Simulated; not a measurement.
## By hand: energy of one form of Li over another

Consider the energy of one form of Li over another. The value is E(A) − E(B), in meV per atom.

A: Li (R-3m), 3 atoms in the cell; this is a structure built by hand that this text hasn't matched to a measured one.
```yaml
crystal:
  lattice:
    - [-1.47694, 2.55814, 0.00000]
    - [-2.95389, 0.00000, 0.00000]
    - [-1.47694, 0.85271, 7.25852]
  atoms:
    - { symbol: Li, position: [0.00000, 0.00000, 0.00000] }
    - { symbol: Li, position: [0.22224, 0.22224, 0.33328] }
    - { symbol: Li, position: [0.77776, 0.77776, 0.66672] }
```

B: Li (fcc, Fm-3m), 1 atom in the cell; this is a structure built by hand that this text hasn't matched to a measured one.
```
CELL_PARAMETERS angstrom
      0.00000     2.09179     2.09179
      2.09179     0.00000     2.09179
      2.09179     2.09179     0.00000
ATOMIC_POSITIONS crystal
  Li 0.00000 0.00000 0.00000
```

The program with PAW potentials; structures come from PBE+D3(BJ) relaxations, nuclei static, no net charge. The program runs with its default PAW set. Other levels take these structures. The lattices are those relaxed with PBE+D3(BJ), so at other levels the solids can be strained, which adds to the spread. A dispersion term (D3(BJ), or D4 for r2SCAN) was computed beside these levels and is taken off wherever the name lacks it.

Total energies of the cells in eV, at zero smearing width. They compare only within one column; the weights balance every element.

| cell | atoms | weight | r2SCAN | RPBE |
|---|---|---|---|---|
| A: Li (R-3m) | 3 | +1 | -615.35421 | -616.26812 |
| B: Li (fcc) | 1 | −3 | -205.11829 | -205.42303 |

r2SCAN: (-615.35421) − 3 × (-205.11829) = 0.001 eV; dividing by 3 atoms gives 0 meV/atom.

RPBE: (-616.26812) − 3 × (-205.42303) = 0.001 eV; dividing by 3 atoms gives 0 meV/atom.
